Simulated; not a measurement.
**SrCl2: strain along the normal**

SrCl2 (fluorite, Fm-3m, 29.089 Å³/atom at rest) under an equal strain ε in the (001) plane with the normal axis free, as in a coherent film. PBE in a plane-wave DFT program (PAW, default set), 420 eV, 8×8×8 Γ-centred mesh, Fermi-Dirac smearing 0.05 eV; ions are relaxed within the symmetry of each cell.

Here s stands for strain and y for normal strain.

```csv
strain (%),normal strain (%)
-1.50,0.81
-1.00,0.53
-0.50,0.25
0.00,0.00
0.50,-0.25
1.00,-0.50
1.50,-0.73
3.00,?
```

Fit y of the 7 rows that show it with a straight line. Means: s 0, y 0.016. About the means, the sum of products is -3.5900 and the sum of squares of s is 7.0000; the slope is their ratio. Least squares gives y = 0.016 - 0.5129·s. Residuals (row less fit): 0.025, 0.001, -0.022, -0.016, -0.010, -0.003, 0.023; standard error 0.020 (degrees of freedom: 5). The slope, -0.51 ± 0.01, is the elastic response of the normal axis, −2C12/C11 for this plane.

Q: Estimate the missing y (s = 3.00); what did the run itself give?

A: y = 0.016 - 0.5129 × 3.0 = -1.523%. The calculation gives -1.37%, 0.153% above the prediction (7.0 % of the range of y in the table once this row is filled in). The row lies outside the fitted rows, so this is an extrapolation. From the scatter of the fitted rows alone, a prediction at this place has a standard error of 0.031%, so the miss is 4.9 times that.

One order more, fitted to all 13 runs of the series, follows each within 0.01, so the miss is the next term of a smooth law. Rows are the converged runs of the series near zero and its far end; series whose fitted rows scatter by over a few per cent of the range, as at a crossing or softening among them, aren't shown in this form. Most that stay on the fit to the last digits aren't either.
